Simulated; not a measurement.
**A hop of interstitial H in hcp Ru, neutral cell**

Consider interstitial H in hcp Ru, neutral cell. All values below come from PBE, PAW (plane waves to 420 eV).

Settings: 36 host sites, the relaxed PBE lattice, a 3×3×3 k-point mesh shifted by half a step along c, smearing 0.10 eV, spin-restricted, no image-charge correction. Energies are static. Sites that were not tried may lie lower.

Barriers: single points on a 4×4×4 k-point mesh shifted by half a step along c at the bands' geometries.

```tsv
Route	Start site over the lowest site run (eV)	Hop (Å)	Forward barrier (eV)	Backward barrier (eV)	Neighbours at the start	Neighbours at the saddle	Saddle order	Forward, on the band's own sampling (eV)
H moves alone to another site	0.00	2.14	0.55	0.55	6 Ru at 1.94 Å	3 Ru at 1.67 Å	not checked, on a symmetry element	0.53
```

Paths come from nudged elastic bands with a climbing image.  A band can be held on a symmetry element, so unchecked saddle points there may be too high.
